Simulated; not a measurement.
## (Hf,Ti)O2: HfTiO4

A 24-atom cell of (Hf,Ti)O2 started in the polar orthorhombic (Pca2_1) structure, site fractions Hf 0.500, Ti 0.500, short-range order -0.50 among the nearest mixed sites of the first mixed sublattice (0 is random, a negative value favours unlike neighbours), space group Pna2_1 at the end, an ordered arrangement that its symmetry holds.

Methods: PBE (plane waves to 420 eV, PAW); PBE with spin-orbit coupling (plane waves to 420 eV, PAW). Geometries and values that name no level are of the first. Values not marked SOC have no spin–orbit coupling; the runs are not spin-polarised; PBE gaps are too small against experiment. Its k-point mesh 4×2×4, Fermi–Dirac width 0.01 eV.

```
Item                                                                                                                                                                                                                                 Value
--------------------------------------------------------  --------------------------------------------------------------------------------------------------------------------------------------------------------------------------------
volume per atom                                                                                                                                                                                                                   11.56 Å³
O–Ti bonds (within 1.22 times the sum of covalent radii)                                                                                                                                      2.015 Å on average, from 1.884 to 2.261 (24)
Hf–O bonds (within 1.22 times the sum of covalent radii)                                                                                                                                      2.096 Å on average, from 2.017 to 2.181 (24)
check of the structure type                               not passed: over a tenth of the atoms count other neighbours than the ideal type within 1.2 times their shortest bond (scaled by covalent radii), so no mixing enthalpy is given
PBE gap over the mesh and listed points off it                                                                                                                                                                                     2.97 eV
PBE+SOC gap over the mesh and listed points off it                                                                                                                                                                                 2.97 eV
```

```yaml
crystal:
  lattice:
    - [5.71713, 0.00001, 0.00003]
    - [0.00000, 9.54650, 0.00002]
    - [0.00000, 0.00000, 5.08345]
  atoms:
    - { symbol: Ti, position: [0.56282, 0.37394, 0.30401] }
    - { symbol: Hf, position: [0.58197, 0.87451, 0.29764] }
    - { symbol: Hf, position: [0.91797, 0.37451, 0.79764] }
    - { symbol: Ti, position: [0.93712, 0.87394, 0.80401] }
    - { symbol: Ti, position: [0.43713, 0.12594, 0.80401] }
    - { symbol: Hf, position: [0.41796, 0.62536, 0.79764] }
    - { symbol: Hf, position: [0.08198, 0.12536, 0.29764] }
    - { symbol: Ti, position: [0.06281, 0.62594, 0.30401] }
    - { symbol: O, position: [0.86130, 0.49938, 0.13206] }
    - { symbol: O, position: [0.87712, 0.98101, 0.11357] }
    - { symbol: O, position: [0.62282, 0.48101, 0.61357] }
    - { symbol: O, position: [0.63864, 0.99938, 0.63206] }
    - { symbol: O, position: [0.13863, 0.00048, 0.63206] }
    - { symbol: O, position: [0.12282, 0.51886, 0.61357] }
    - { symbol: O, position: [0.37711, 0.01885, 0.11357] }
    - { symbol: O, position: [0.36131, 0.50048, 0.13206] }
    - { symbol: O, position: [0.37143, 0.23975, 0.46974] }
    - { symbol: O, position: [0.35719, 0.73318, 0.44972] }
    - { symbol: O, position: [0.14276, 0.23318, 0.94973] }
    - { symbol: O, position: [0.12851, 0.73975, 0.96974] }
    - { symbol: O, position: [0.62851, 0.26012, 0.96974] }
    - { symbol: O, position: [0.64275, 0.76669, 0.94973] }
    - { symbol: O, position: [0.85719, 0.26669, 0.44973] }
    - { symbol: O, position: [0.87143, 0.76012, 0.46974] }
```
